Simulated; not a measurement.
Start from SnTe in the rock salt structure (space group Fm-3m, No. 225; a = 6.409 Å). Axes: x, y, z lie along the cube axes.

Level of theory: PBE, no spin-orbit coupling.

Before the change:

```
Item               Result
---------------  --------
Volume per atom  32.91 Å³
Band gap          0.05 eV
Pressure          0.0 GPa
```

One thing is altered: biaxial strain +2.08 %, plane normal [111], relaxed out of plane (Cartesian); in-plane vectors clamped, the third vector and the atoms free.

Question: Estimate the effect on the energy relative to the base.

Answer: The energy goes up by 5.5 meV/atom.

Question: How does this affect the volume per atom?

Answer: The volume per atom grows by 0.71 Å³, from 32.91 Å³ to 33.62 Å³.

Question: Estimate the effect on the band gap.

Answer: The band gap changes from 0.05 eV to zero.

Question: Predict the new pressure.

Answer: The pressure (mean of the normal stresses, compression positive) goes from zero to -0.8 GPa.

With Te present, leaving out spin-orbit coupling can change the band edges. No phonon test of stability was made. All final runs are without spin polarisation. The zero or small gap of SnTe can change with the level of theory.
